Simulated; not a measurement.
Start from LiCl in the rock salt structure (space group Fm-3m, No. 225; a = 5.151 Å). Axes: x, y, z lie along the cube axes.

Calculations: PBE, no spin-orbit coupling, earlier PAW set.

For the base:

Shortest interatomic distance: 2.575 Å
Band gap: 6.26 eV

Modification: a free-standing slab of 5 layers (10 atoms, 2 a layer) is cut normal to the z axis, with 15 Å of vacuum and the in-plane cell held at bulk.

Question: Estimate the effect on the gap character, shortest interatomic distance, excess energy per area of both faces, change of the spacing d23 from its bulk value of 2.575 Å and band gap.

Answer: The gap character comes out as indirect, X → Γ; the shortest interatomic distance drops by 0.1326 Å (2.575 Å → 2.443 Å); the excess energy per area of both faces (slab less bulk energy over the cell's area: twice a surface energy) comes out as 0.25 J/m²; the change of the spacing d23 from its bulk value of 2.575 Å is +1.0 %; the band gap decreases by 0.394 eV (6.26 eV → 5.86 eV).

The excess energy carries the mismatch between the slab's and the bulk's meshes. Whether these cells are dynamically stable was not tested. k-point labels follow each cell's own Brillouin zone.
